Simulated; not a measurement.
FeAs2, pressure series

Take FeAs2 (space group Pnnm, No. 58; non-magnetic) as the base.

```yaml
crystal:
  lattice:
    - [5.24355, 0.00000, 0.00000]
    - [0.00000, 5.90609, 0.00000]
    - [0.00000, 0.00000, 2.84081]
  atoms:
    - { symbol: Fe, position: [0.00000, 0.00000, 0.00000] }
    - { symbol: Fe, position: [0.50000, 0.50000, 0.50000] }
    - { symbol: As, position: [0.17928, 0.36039, 0.00000] }
    - { symbol: As, position: [0.82072, 0.63961, 0.00000] }
    - { symbol: As, position: [0.67928, 0.13961, 0.50000] }
    - { symbol: As, position: [0.32072, 0.86039, 0.50000] }
```

Cell and atoms are relaxed at each pressure.

Calculations: unnamed code, PBEsol, PAW, cutoff 420 eV, spin-orbit coupling left out.

Notes on the quantities. enthalpy: H = E + PV relative to the base's energy.

| variant | volume per atom | enthalpy | band gap |
|---|---|---|---|
| base | 14.66 Å³ | – | 0.25 eV |
| pressure −2 GPa | 14.86 Å³ | -0.18 eV/atom | 0.24 eV |
| pressure −1 GPa | 14.76 Å³ | -0.09 eV/atom | 0.24 eV |
| pressure 0.3 GPa | 14.63 Å³ | +0.03 eV/atom | 0.25 eV |
| pressure 0.7 GPa | 14.60 Å³ | +0.06 eV/atom | 0.25 eV |
| pressure 1.5 GPa | 14.53 Å³ | +0.14 eV/atom | 0.25 eV |
| pressure 3 GPa | 14.40 Å³ | +0.27 eV/atom | 0.25 eV |
| pressure 5 GPa | 14.23 Å³ | +0.45 eV/atom | 0.26 eV |
| pressure 7.5 GPa | (withheld) | +0.67 eV/atom | 0.26 eV |
| pressure 10 GPa | 13.87 Å³ | +0.89 eV/atom | 0.26 eV |

### Question
Some entries are withheld; estimate them.

### Answer

- pressure 7.5 GPa, volume per atom: 14.04 Å³

Load acts through the strain it causes; cell and atoms are relaxed under it. No phonon test of stability was made. No other phases were tried under pressure. Starting moments died away, wholly or in part, for the base; another magnetic solution may exist. All final runs are without spin polarisation. The zero or small gap of FeAs2 can change with the level of theory.
